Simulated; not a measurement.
Starting geometry of a relaxation of a model of amorphous Hf36O72H4, as a machine-learned potential (CHGNet) left it. It is a model cell: composition and starting density were chosen by hand, and all elements were melted together. Formal charges leave 4 electrons over.

```xyz
112
Lattice="11.5608 0.0000 0.0000 0.0000 11.5608 0.0000 0.0000 0.0000 11.5608" Properties=species:S:1:pos:R:3 pbc="T T T"
Hf     2.4604     3.6438     9.2426
Hf     1.6913     1.5302     6.0852
Hf     7.3296     6.7741     6.9263
Hf     5.0316     7.8113     2.0172
Hf     9.8433     2.9496     7.2106
Hf    10.6892     7.0691     5.3093
Hf     9.6937     8.5230     8.3024
Hf    11.1280     2.2174     3.7266
Hf     6.7828     9.6327    10.7776
Hf    10.9733     6.4253     1.9381
Hf     1.9745     9.6211     1.2817
Hf    11.3829     5.6759     8.8059
Hf     5.5917     6.0782    10.1514
Hf     5.4910     0.9925     5.8438
Hf     8.5844     0.6326     0.0805
Hf     8.3913     4.6083     4.3475
Hf     2.2609     3.6707     2.6701
Hf     8.4900     8.8971     2.3392
Hf     5.3251     1.5176     2.1737
Hf     5.1190     4.6362     4.1161
Hf     1.2910     9.9502     7.0374
Hf    11.4378     0.3478     9.3877
Hf     2.0947     5.0776     6.1724
Hf     3.7124     9.2653    10.1726
Hf     2.6479     5.9799     0.0730
Hf     8.2036     0.8734     3.7386
Hf     8.4938     3.5878    10.3705
Hf     4.0107     8.0693     7.1318
Hf    11.1483    10.2061     4.1987
Hf    11.4873     3.4771     0.0380
Hf     8.7461     6.9512    10.7499
Hf     2.7514     1.2185    11.3635
Hf     6.9851     9.6142     5.2223
Hf     5.6919     1.1004     9.8057
Hf     6.5115     3.6939     7.1539
Hf     3.2118    10.5685     4.2628
O      5.0432     9.2259     0.2857
O      5.2065     3.0579     5.7323
O      1.5792     5.5785     1.7802
O      3.7782     4.9560    10.1325
O      1.2563     9.9464     3.1407
O      4.6733     7.6493     9.1372
O      8.6074     8.9323     9.9579
O      1.7229     5.4067     8.2171
O      2.3824     3.0229     0.6844
O     11.5384     8.9488     5.7563
O      1.6378     2.1723     3.9875
O      6.5514     5.2551     5.6464
O     10.8908     7.1584     7.3910
O     10.4439     5.1722     0.5718
O     10.4162     4.0865     9.7414
O      8.4281    10.3430     3.7971
O      5.2221    10.4774     4.9600
O      7.4542     0.0218     5.7584
O      3.5484     6.3480     6.4689
O      2.9910     4.4875     4.4162
O     10.3552    11.5067    10.9711
O      8.1454     3.3479     8.4301
O      3.5332     9.0741     2.5554
O      6.7793     7.5657    10.9554
O      5.8855     8.1426     6.3283
O      3.6996     2.0375     9.6640
O      1.1937     4.8327    10.5659
O      8.2363     3.2973     5.9692
O      9.1562     2.7285     3.6520
O      1.6678     0.2316     1.3647
O     10.1814     1.4002     8.4089
O      0.7805     6.0900     5.1342
O      5.1508    10.6350     9.6376
O      2.9191     9.2125     5.8276
O      6.7009     8.5072     3.1589
O      4.7569     1.0489     0.2384
O      9.2231     7.3963     1.1722
O      4.7668     6.4147     3.3362
O     10.4266     0.4106     3.3328
O     11.2449     2.1982     5.7720
O      5.9284     1.6563     7.8105
O      8.3455     8.7569     6.7062
O      6.1151     5.4052     8.2233
O      9.9793    11.1271     5.9487
O     10.2350     8.3933     3.5398
O      6.2973     1.4640     4.0111
O      8.4463     6.7386     8.5950
O      7.1031     2.2179    10.8275
O      7.4882     5.2210    10.8319
O      2.6163     9.1198     8.3894
O      0.1764     3.2052     2.0846
O      1.0415     2.0225    10.2056
O      4.0183     0.2761     2.8767
O      4.5981     6.3602     0.5441
O     11.1303    10.0499     8.3591
O      4.3389     3.2233     2.6215
O      7.4840     1.0065     1.8540
O      2.4618    10.6665    10.9873
O      6.8871     4.3989     3.1538
O      2.3012     3.1419     7.2015
O      7.4469    11.4721    10.1450
O      8.8265     6.2713     5.6503
O      3.5038     0.6822     5.6614
O      1.3568     0.3223     7.7642
O      2.5331     7.9741    11.3814
O     10.6545     7.2521     9.9729
O      7.9942    10.1213     0.8408
O      1.2072    11.1866     5.2735
O      0.3257     8.2692     1.1129
O      9.6598     2.4489     0.1100
O     10.0636     5.6391     3.5227
O     10.9056     4.5535     7.1768
H      0.0887     8.2187     0.1526
H     10.2789    10.8598     6.8606
H      8.9580    11.3129     6.0177
H      1.6481     0.6036     2.2747
```

Method: PBE, scalar-relativistic without spin-orbit coupling (plane waves to 420 eV, PAW). Sampling: the zone centre alone; Fermi-Dirac width 0.02 eV; no spin polarisation. The cell may change its volume and shape.

Bonds are counted up to Hf-Hf 3.34 Å, Hf-O 2.60 Å, Hf-H 2.27 Å, O-O 1.58 Å, O-H 1.16 Å, H-H 0.90 Å. Two cations that share two anions don't count as bonded, nor two that share one unless they lie closer than Hf-Hf 3.25 Å.

**Question.** What does the relaxation do?

**Answer.** The energy falls by 41 meV/atom in 35 steps, and the largest force component goes from 0.82 to 0.028 eV/Å. The calculation finished and met its thresholds. The volume changes by -2.3 %, to 1509.5 Å³ (the energy change holds a step of up to some meV/atom where a fresh plane-wave basis is taken at the new cell). Stress components of up to 0.1 GPa stay. Mean coordination at one set of cut-offs (metal atoms count anions alone where O, N, F or Cl are present): Hf 5.75 to 5.86, O 2.93 to 2.99, H 1.00 to 1.00. A later run seeded with moments lost them.

**Question.** How do the atoms move (Å, apart from the cell's own change and a common shift)?

**Answer.** 
```
atom     dx     dy     dz
----  -----  -----  -----
H110   0.13   1.75  -0.95
H112  -0.89  -0.30  -0.40
Hf1    0.79   0.05  -0.40
O107   0.09  -0.83  -0.03
O80   -0.10   0.62  -0.29
Hf10   0.05  -0.68  -0.06
O60    0.11   0.02  -0.66
O66   -0.41  -0.28  -0.24
O73    0.11  -0.40   0.34
O103   0.46   0.08   0.24
Hf9    0.34  -0.24   0.31
H111   0.28   0.22   0.35
O50   -0.33  -0.19  -0.32
Hf8   -0.27   0.39  -0.12
O49    0.44   0.13   0.11
H109  -0.04  -0.45   0.02
O87   -0.03   0.42  -0.12
O83    0.39  -0.18   0.01
O45   -0.21  -0.35   0.09
O46   -0.26   0.31   0.10
O105  -0.01  -0.42   0.04
O69   -0.25   0.17  -0.28
O43    0.33  -0.06   0.22
O88   -0.17  -0.34   0.09
Hf30   0.25  -0.22  -0.21
O65   -0.33  -0.10   0.17
Hf5    0.05   0.26   0.28
O68   -0.12   0.21  -0.29
O108   0.30   0.14  -0.14
O51    0.16  -0.23  -0.23
O97   -0.16  -0.13   0.29
O75    0.00   0.27  -0.21
O89   -0.25   0.20  -0.09
Hf7    0.24  -0.08   0.21
O58   -0.02   0.25   0.19
Hf35  -0.19   0.07   0.24
Hf6    0.00   0.25   0.15
O63   -0.09   0.18   0.20
Hf11  -0.20  -0.19  -0.07
O39    0.27  -0.08   0.05
O40    0.09  -0.07   0.25
Hf31   0.09  -0.11   0.23
Hf23  -0.25   0.08  -0.06
O71    0.04  -0.04   0.26
Hf27   0.10   0.07   0.23
O102   0.18  -0.11   0.15
O42   -0.24  -0.10   0.01
O79    0.12   0.23   0.03
O47   -0.23   0.10  -0.04
O67   -0.14  -0.06  -0.20
Hf29  -0.18   0.14  -0.10
Hf18   0.01  -0.24   0.04
O106   0.19  -0.11   0.09
O78    0.19  -0.13   0.08
O96    0.04   0.06  -0.23
O44    0.22  -0.04   0.04
O64    0.04   0.08   0.21
O91    0.16  -0.07   0.14
Hf32  -0.08  -0.20   0.01
Hf12   0.20  -0.04   0.08
O62   -0.12  -0.17  -0.04
O54   -0.14  -0.13   0.09
O90    0.14   0.14   0.05
O61    0.05   0.04   0.19
O95   -0.12   0.15   0.06
O37    0.15  -0.05  -0.11
O52    0.15  -0.09   0.09
O57   -0.14  -0.10  -0.10
Hf26  -0.05  -0.13   0.14
O104  -0.06   0.09  -0.16
O85   -0.04   0.00   0.19
O76   -0.13   0.14  -0.03
O41   -0.17  -0.08  -0.04
Hf20  -0.07   0.15   0.10
Hf3    0.17  -0.01   0.08
O93   -0.12  -0.12   0.08
O59   -0.03   0.13  -0.13
O53   -0.09  -0.07  -0.14
O55   -0.11  -0.01  -0.14
O74   -0.11   0.13   0.06
O84    0.17  -0.04   0.03
O98    0.06   0.05  -0.16
Hf36  -0.13   0.03  -0.11
Hf22  -0.14  -0.07  -0.06
Hf16  -0.09  -0.05   0.13
O77    0.15  -0.03   0.03
Hf4    0.09   0.12   0.02
O92    0.04   0.13  -0.04
Hf15   0.02  -0.03   0.13
O100  -0.09   0.06  -0.09
Hf21  -0.04   0.12  -0.04
O48   -0.04   0.05   0.11
O56   -0.11  -0.02   0.05
Hf24   0.07   0.04  -0.09
Hf25   0.08   0.08   0.02
O70   -0.10   0.02  -0.06
Hf28  -0.06  -0.09  -0.04
O81    0.06  -0.01   0.09
Hf2   -0.04   0.07  -0.08
O94   -0.01  -0.11   0.00
O86    0.00   0.02  -0.10
O82   -0.08   0.00   0.04
Hf34  -0.02  -0.09   0.00
Hf17   0.06  -0.06   0.01
Hf19  -0.06   0.06   0.01
Hf14  -0.01   0.05   0.07
Hf33  -0.04  -0.04   0.03
Hf13   0.04  -0.03   0.03
O101   0.00   0.04   0.00
O38    0.04   0.01   0.01
O99   -0.03  -0.01   0.01
O72    0.02   0.02  -0.01
```
